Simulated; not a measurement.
Starting structure for a constructed model of the (111) surface of fcc Pt, a pseudomorphic layer of Fe in the host's stacking (bottom of the slab: a bare face, its two planes held).

```xyz
7
Lattice="2.8072 0.0000 0.0000 -1.4036 2.4311 0.0000 0.0000 0.0000 30.0000" Properties=species:S:1:pos:R:3 pbc="T T T"
Pt     0.0000     1.6207     8.1282
Pt     1.4036     0.8104    10.4203
Pt     0.0000     0.0000    12.7123
Pt     0.0000     1.6207    15.0044
Pt     1.4036     0.8104    17.2965
Pt     0.0000     0.0000    19.5886
Fe     0.0000     1.6207    21.8718
```

All values below come from PBE (plane waves to 420 eV, PAW).

Set-up: 7 atoms, 13.7 Å thick at the start; mesh 15x15x1; 0.1 eV smearing; dipole correction on; 2 atoms held, the rest relaxed; start symmetry kept, larger cells not searched; spin-polarised, no spin-orbit, no U. Held atoms (counted from 1): 1, 2.

Question: Which atoms move most when this structure relaxes, how far, and what energy is gained?

Answer: the energy falls by 0.16 eV. The run ends with a moment of 3.3 μB a cell. It is one candidate, not shown to be the stable structure of the face. Moves over a fifth of the largest (Å, atoms counted from 1):

| atom | Δx | Δy | Δz |
|---|---|---|---|
| Fe7 | 0.00 | 0.00 | -0.15 |
| Pt6 | 0.00 | 0.00 | 0.09 |

Path of the relaxation:

```
step  E − E_final (eV)  largest force component (eV/Å)
----  ----------------  ------------------------------
1                0.156                           1.363
2                0.053                           1.074
3                0.002                           0.092
4                0.001                           0.109
5                0.000                           0.002
6                0.000                           0.002
```
